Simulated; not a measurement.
**Cr under a change: non-magnetic**

Base system: Cr in the bcc (W type) structure (space group Im-3m, No. 229; a = 2.8143 Å; non-magnetic).

Modification: spin polarisation is switched off and the cell is relaxed again.

Calculations: PBEsol, without spin-orbit coupling, earlier PAW set. Γ-centred 23×23×23 mesh, Fermi–Dirac width 0.05 eV.

The volume per atom stays 11.15 Å³ and the lattice parameter a is still 5.318 bohr. The space group (of the atoms, moments ignored) stays Im-3m (No. 229) and the shortest interatomic distance is still 4.606 bohr. The energy is the same and the band gap remains zero. Nothing changes because the base had already relaxed to the non-magnetic state.

Final structure:

```
Cr
1.0
   -1.40716     1.40716     1.40716
    1.40716    -1.40716     1.40716
    1.40716     1.40716    -1.40716
Cr
1
Direct
  0.00000   0.00000   0.00000
```

Stability against distortions was not tested. Starting moments died away, wholly or in part, for the base; another magnetic solution may exist. All final runs are without spin polarisation. Real Cr is antiferromagnetic at low temperature and ambient pressure, an order that this cell doesn't hold.
